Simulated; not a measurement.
# PbSe, response to strain

The reference is PbSe in the rock salt structure (space group Fm-3m, No. 225; a = 6.2177 Å). Axes: x, y, z lie along the cube axes.

Strains are applied to the cell and any free atomic positions relax; under biaxial strain the out-of-plane vector relaxes too; under stress the whole cell relaxes.

Method: plane-wave PAW DFT at the PBE level (unnamed code 420 eV), no spin-orbit coupling, earlier PAW set.

```csv
change,shortest interatomic distance,space group,band gap
base,3.109 Å,Fm-3m (No. 225),0.44 eV
"biaxial strain +1.26 %, plane normal [001], relaxed out of plane",3.100 Å,I4/mmm (No. 139),0.50 eV
"biaxial strain −3.89 %, plane normal [111], relaxed out of plane",3.071 Å,R-3m (No. 166),zero
"biaxial strain −0.55 %, plane normal [111], relaxed out of plane",3.103 Å,R-3m (No. 166),0.36 eV
isotropic strain −1.99 %,3.047 Å,Fm-3m (No. 225),0.25 eV
isotropic strain +0.29 %,3.118 Å,Fm-3m (No. 225),0.47 eV
isotropic strain +0.69 %,3.130 Å,Fm-3m (No. 225),0.50 eV
uniaxial strain ε_xx = −1.19 %,3.072 Å,I4/mmm (No. 139),0.40 eV
"uniaxial stress, 1 GPa compression along x",(withheld),I4/mmm (No. 139),(withheld)
tensor shear ε_yz = +0.95 %,3.109 Å,Immm (No. 71),0.36 eV
```

Some entries are withheld; estimate them.


- uniaxial stress, 1 GPa compression along x, shortest interatomic distance: 3.083 Å
- uniaxial stress, 1 GPa compression along x, band gap: 0.42 eV

The mesh was chosen for an insulator and is coarse for the gapless case. Spin-orbit coupling, missing from the scalar runs, can matter with Pb. Stability under load was not tested beyond the relaxation. The final runs are not spin-polarised. A zero or small gap of PbSe under biaxial strain −3.89 %, plane normal [111], relaxed out of plane and PbSe under isotropic strain −1.99 % can be the functional's error rather than a property of the material.
